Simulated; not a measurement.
The structure below was relaxed with PBEsol, no spin-orbit coupling.

Space group R3, hexagonal axes (No. 146); a = b = 5.6158 Å, c = 15.8054 Å, α = β = 90.00°, γ = 120.00°

```json
[
 {"atom": "In", "site": "3a", "symmetry": "3.", "x": "0.0000", "y": "0.0000", "z": "0.6646"},
 {"atom": "Ga", "site": "3a", "symmetry": "3.", "x": "0.0000", "y": "0.0000", "z": "0.9978"},
 {"atom": "Ga", "site": "3a", "symmetry": "3.", "x": "0.0000", "y": "0.0000", "z": "0.3353"},
 {"atom": "Ga", "site": "9b", "symmetry": "1", "x": "0.3294", "y": "0.3266", "z": "0.1666"},
 {"atom": "N", "site": "3a", "symmetry": "3.", "x": "0.0000", "y": "0.0000", "z": "0.4615"},
 {"atom": "N", "site": "3a", "symmetry": "3.", "x": "0.0000", "y": "0.0000", "z": "0.7989"},
 {"atom": "N", "site": "3a", "symmetry": "3.", "x": "0.0000", "y": "0.0000", "z": "0.1225"},
 {"atom": "N", "site": "9b", "symmetry": "1", "x": "0.3301", "y": "0.3062", "z": "0.2897"}
]
```

Question: Write out a cell with all atoms.

Answer: 
```cif
data_Ga15In3N18
_chemical_formula_sum 'In3 Ga15 N18'
_space_group_name_H-M_alt 'P 1'
_space_group_IT_number 1
_cell_length_a 5.61583
_cell_length_b 5.61583
_cell_length_c 15.80539
_cell_angle_alpha 90.000
_cell_angle_beta 90.000
_cell_angle_gamma 120.000
loop_
_space_group_symop_operation_xyz
  'x, y, z'
loop_
_atom_site_label
_atom_site_type_symbol
_atom_site_fract_x
_atom_site_fract_y
_atom_site_fract_z
_atom_site_occupancy
In1 In 0.33333 0.66667 0.33128 1
Ga1 Ga 0.66667 0.33333 0.33110 1
Ga2 Ga 0.33333 0.66667 0.00195 1
Ga3 Ga 0.32936 0.32660 0.16658 1
Ga4 Ga 0.67340 0.00276 0.16658 1
Ga5 Ga 0.99724 0.67064 0.16658 1
N1 N 0.33333 0.66667 0.12813 1
N2 N 0.66667 0.33333 0.13228 1
N3 N 0.00000 0.00000 0.12254 1
N4 N 0.33011 0.30615 0.28975 1
N5 N 0.69385 0.02396 0.28975 1
N6 N 0.97604 0.66989 0.28975 1
In2 In 0.00000 0.00000 0.66461 1
Ga6 Ga 0.33333 0.66667 0.66443 1
Ga7 Ga 0.00000 0.00000 0.33528 1
Ga8 Ga 0.99602 0.65993 0.49991 1
Ga9 Ga 0.34007 0.33609 0.49991 1
Ga10 Ga 0.66391 0.00398 0.49991 1
N7 N 0.00000 0.00000 0.46147 1
N8 N 0.33333 0.66667 0.46561 1
N9 N 0.66667 0.33333 0.45588 1
N10 N 0.99678 0.63949 0.62308 1
N11 N 0.36051 0.35729 0.62308 1
N12 N 0.64271 0.00322 0.62308 1
In3 In 0.66667 0.33333 0.99794 1
Ga11 Ga 0.00000 0.00000 0.99777 1
Ga12 Ga 0.66667 0.33333 0.66861 1
Ga13 Ga 0.66269 0.99327 0.83325 1
Ga14 Ga 0.00673 0.66942 0.83325 1
Ga15 Ga 0.33058 0.33731 0.83325 1
N13 N 0.66667 0.33333 0.79480 1
N14 N 0.00000 0.00000 0.79895 1
N15 N 0.33333 0.66667 0.78921 1
N16 N 0.66345 0.97282 0.95642 1
N17 N 0.02718 0.69063 0.95642 1
N18 N 0.30937 0.33655 0.95642 1
```
This is the conventional cell.

These are small ordered cells, not random alloys; other orderings at the same x differ. No phonon test of stability was made. The cell was made from InN by this change: x(Ga) = 0.833, 12 atoms, R3.
